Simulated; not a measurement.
**A self-consistent single point of P (Cm, 4 atoms in the cell) with the unnamed code**

Method of the run: PBE (plane waves, PAW; the unnamed code).

The input file:

Unnamed-code input:
```yaml
crystal:
  lattice:
    - [1.646725, -5.213800, 0.000000]
    - [1.646725, 5.213800, 0.000000]
    - [0.000000, 0.000000, 4.358100]
  atoms:
    - { symbol: P, position: [0.101700, 0.898300, 0.930873] }
    - { symbol: P, position: [0.398300, 0.601700, 0.419400] }
    - { symbol: P, position: [0.601700, 0.398300, 0.580600] }
    - { symbol: P, position: [0.898300, 0.101700, 0.080600] }
basis:
  ecutwfc: 420.0
kpoints:
  mp_grid: { grid: [8, 8, 6] }
hamiltonian:
  xc: pbe
  pseudopotentials: { kind: paw }
scf:
  occupations: { method: fermi_dirac, width: 0.05 }
output:
  forces: true
  eigenvalues: true
  stress: true
```

Log, with long lists cut:

```
WARN dft: RAYON_NUM_THREADS=1 ignored (pool sized by the plan → 1); use --threads N
Pseudopotentials: kind: paw
Pseudopotential: P, paw, valence charge 5
Crystal: 4 atoms, lattice volume = 74.835 Å³
Basis set: ecut = 420 eV, 1459 PW (Γ), exchange–correlation on 80×80×60 points (8 copies of the dense FFT grid, shifted against one another)
Bands: 14, of which v1, the nominal top of the filled ones, is band 10 counted from 1 (9 counted from 0)
Symmetry: 2 space group operations
Space group: Cm (ITA 8), of the structure as read, at distance tolerance 4.2e-5 Å
k-points: 114 of 384 (time reversal used)
Initial density: superposition of atomic densities (neutral atoms: chi_scale 0, normalization atom), corrected by the library's trained network
Initial wavefunctions: pseudopotential atomic-orbital guess
Eigensolver: davidson
Functional: x = pbe(κ = 0.804, μ = 0.2195149727645171), c = pbe(β = 0.06672455060314922)
SCF iter   1: F=—  HF=-3022.623550 eV  |F-HF|=—  |Δ(HF+E_count)|=         —  Δρ=2.11e-3  dr2=1.95e-3  ethr=1.77e-3  ⟨swp⟩=7.7  Hψ=11909  notcnv=0
all-band conjugate gradients solve this SCF's bands
preconditioner: auto → Kerker (q_TF=auto, 2.190 Å⁻¹)
SCF iter   2: F=—  HF=-3022.622951 eV  |F-HF|=—  |Δ(HF+E_count)|=   5.98e-4  Δρ=1.23e-3  dr2=6.79e-4  ethr=9.74e-6  ⟨swp⟩=3.1  Hψ=4112  notcnv=0
SCF iter   3: F=—  HF=-3022.623080 eV  |F-HF|=—  |Δ(HF+E_count)|=   1.29e-4  Δρ=2.46e-4  dr2=5.01e-5  ethr=3.39e-6  ⟨swp⟩=2.7  Hψ=2654  notcnv=0
SCF iter   4: F=—  HF=-3022.623097 eV  |F-HF|=—  |Δ(HF+E_count)|=   1.61e-5  Δρ=9.61e-5  dr2=9.98e-6  ethr=2.51e-7  ⟨swp⟩=2.8  Hψ=2464  notcnv=0
SCF iter   5: F=—  HF=-3022.623097 eV  |F-HF|=—  |Δ(HF+E_count)|=   3.98e-7  Δρ=1.37e-5  dr2=1.55e-7  ethr=4.99e-8  ⟨swp⟩=2.1  Hψ=2459  notcnv=0
SCF iter   6: F=-3022.623097 eV  HF=-3022.623097 eV  |F-HF|=3.66e-9  |Δ(HF+E_count)|=   5.75e-8  Δρ=4.21e-6  dr2=1.80e-8  ethr=5.00e-10  ⟨swp⟩=7.5  Hψ=8979  notcnv=0
SCF 1 converged in 6 iterations: F = -3022.623097 eV  dr2 = 1.80e-8
SCF converged after 6 iterations
Free energy (F): -3022.623097 eV
Harris-Foulkes:  -3022.623097 eV  (|F-HF|=3.66e-9)
Internal energy: -3022.621273 eV  (E = F + TS)
E sigma→0 (E₀):  -3022.622185 eV
Entropy (-TS):   -0.001824 eV (-0.456 meV/atom)
Fermi energy:    7.876361 eV
--- Per-component energies (eV) ---
  E_band       = 20.872048
  E_kinetic    = 281.298879
  E_local      = -269.410693  (includes V_loc(G=0)·N_el)
  E_nonlocal   = 135.796940
  E_hartree    = 73.033288
  E_xc         = -245.685870
  E_vxc        = -242.738317  (∫ρ·V_xc dr)
  E_paw        = -2277.354443  (= ΣΔE_a)
  E_vpaw       = -30.141741  (= ΣTr[D̂ρ^β])
  E_aug_tail   = 0.000013  (compensation charges beyond the density's cutoff)
  E_ewald      = -720.299387
  E_smearing   = -0.001824  (= −TS)
  E_closure    = -0.000000  (closes the sum)
  Σ components = -3022.623097   (vs F -3022.623097, Δ=0.00e0)
--- Forces (eV/Å), atoms counted from 1 ---
  atom   1  P     -0.00000000    -0.24412286    -0.50521605
  atom   2  P      0.00000000     0.25094185     0.24065341
  atom   3  P      0.00000000    -0.24863529     0.36115615
  atom   4  P      0.00000000     0.24179973    -0.09659301
  max |Σ_I F_I| component: 1.66e-5 eV/Å
--- Stress (GPa, compression-positive) ---
        3.049177       0.000000       0.000000
        0.000000       4.223814       0.617504
        0.000000       0.617504       1.709377
  P = ⅓ Tr σ = 2.9941 GPa (29.941 kbar)
  The stress holds the Pulay correction. Without it, at fixed plane waves, as pw.x and ABINIT print it: P = 2.9718 GPa
--- Band table (eV; the first three rows and the last of 114) ---
  k-point 0: bands = ["-8.0985", "-4.9275", "-1.7967", "0.7978", "2.7497", "3.2481", "3.8811", "4.9451", "5.4545", "6.4238", "8.6855", "9.0625", "9.8910", "10.8701"]
  k-point 1: bands = ["-7.9355", "-5.1707", "-1.8825", "0.7140", "2.4482", "3.4303", "4.0013", "5.4121", "5.5539", "6.0458", "9.0651", "9.6691", "9.8191", "10.5392"]
  k-point 2: bands = ["-7.4626", "-5.8573", "-1.6992", "-0.0084", "2.2850", "4.0759", "4.3281", "5.0671", "5.2276", "7.2005", "9.1051", "9.5115", "10.1775", "11.2165"]
  k-point 113: bands = ["-6.7154", "-6.4894", "-1.9273", "-1.7534", "4.5982", "4.9077", "5.1565", "5.2777", "6.2420", "6.3185", "9.2861", "9.3392", "10.4658", "10.4995"]
```

The run converged in 6 iterations.

The starting cell has typed, rounded lattice constants, without a prior relaxation at this level. Its lattice was rescaled by up to half a per cent. One atom was moved a little off its site on purpose. The unnamed code's pressure includes its estimate of the finite-basis (Pulay) stress.
